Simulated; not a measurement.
Start from PbI2 in the CdI2 type structure (space group P-3m1, No. 164; a = 4.560 Å, c = 7.056 Å). Axes: x lies along a and z along c of the hexagonal cell.

Calculations: Kohn–Sham DFT with the r2SCAN+rVV10 functional, run with PAW and 500 eV plane waves, no spin-orbit coupling, earlier PAW set.

The change: every lattice vector is stretched by 1.84 %; the atoms relax in the strained cell.

Task: Predict the stress tensor and what it implies for the stiffness.

Result: Stress of the strained cell less that of the base (GPa, compression positive):
```
  -0.73    0.00    0.00
   0.00   -0.73    0.00
   0.00    0.00   -0.51
```

Then B = −ΔP/(ΔV/V₀) with ΔV/V₀ = 0.0562 gives secant stiffness values (nonlinear terms included at this strain): B (at held cell shape, above the free-shape value) ≈ 12 GPa.

As a check, the harmonic strain energy −½ V₀ Δσ:ε is 4.8 meV/atom; the computed energy rise is 5.2 meV/atom.

No phonon test of stability was made.
